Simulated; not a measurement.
**How far PBE and r2SCAN part for NbN, uniaxial strain ε_xx = −2.21 %**

Base system: NbN in the rock salt structure (space group Fm-3m, No. 225; a = 4.4221 Å; relaxed with 0.1 eV smearing). Axes: x, y, z lie along the cube axes.

(Cell as relaxed with PBE.)

Levels (PAW): PBE (420 eV, no SOC); r2SCAN (500 eV, spin-orbit coupling left out).

Each level relaxes its own structure.

```
base                      PBE    r2SCAN
-------------------  --------  --------
volume per atom      10.81 Å³  10.73 Å³
lattice parameter a  442.2 pm  441.2 pm
band gap                 zero      zero
```

It is then changed as follows: the cell is compressed by 2.21 % along x with no lateral relaxation; the atoms relax in the strained cell.

```csv
quantity,PBE,r2SCAN
pressure,7.6 GPa,(withheld)
shortest interatomic distance,216.2 pm,215.7 pm
energy relative to the base (free energy F),+12 meV/atom,(withheld)
space group,I4/mmm (No. 139),I4/mmm (No. 139)
```

Task: What does r2SCAN give for the withheld values?

Result: 
- pressure, r2SCAN: 8.0 GPa
- energy relative to the base (free energy F), r2SCAN: +12 meV/atom

PBE's pressure lies 0.4 GPa below r2SCAN's; PBE's shortest interatomic distance lies 0.5 pm above r2SCAN's (0.2 %); the two agree on the energy relative to the base and space group. Neither level is exact; r2SCAN is the comparison here, not a measurement.

No symmetry-breaking start was tried, so stability is untested.
